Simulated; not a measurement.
Functionals compared on a constructed model of the (100) surface of fcc Cu, a pseudomorphic layer of V in the host's stacking (bottom of the slab: a bare face, its two planes held), in the program (plane waves, PAW). The structure was relaxed with PBE; the other rows are single points on it. Cutoff 420 eV.

Model: 7-atom slab, 11.4 Å thick at the start, 15x15x1 mesh, Fermi-Dirac 0.1 eV, dipole correction, 2 atoms held, the rest relaxed; start symmetry kept, larger cells not searched; spin-polarised, no spin-orbit, no U. The starting moment vanished. With one V atom in the cell, only ferromagnetic order in the layer was possible; antiferromagnetic order was not tried. It is one candidate, not shown to be the stable structure of the face. These notes are the PBE run's. The RPBE run also lost most of its starting moment of 2 μB on V; the small rest may be incomplete convergence and doesn't show that RPBE makes the layer magnetic.

```json
[
 {"functional": "PBE", "work function of the top face (eV)": "4.91", "magnetic moment of the cell (μB)": "0.00", "rough cost of the single point": "–"},
 {"functional": "RPBE", "work function of the top face (eV)": "4.74", "magnetic moment of the cell (μB)": "0.15", "rough cost of the single point": "around 5 core-minutes (rough)"}
]
```

The program is a first-principles code.
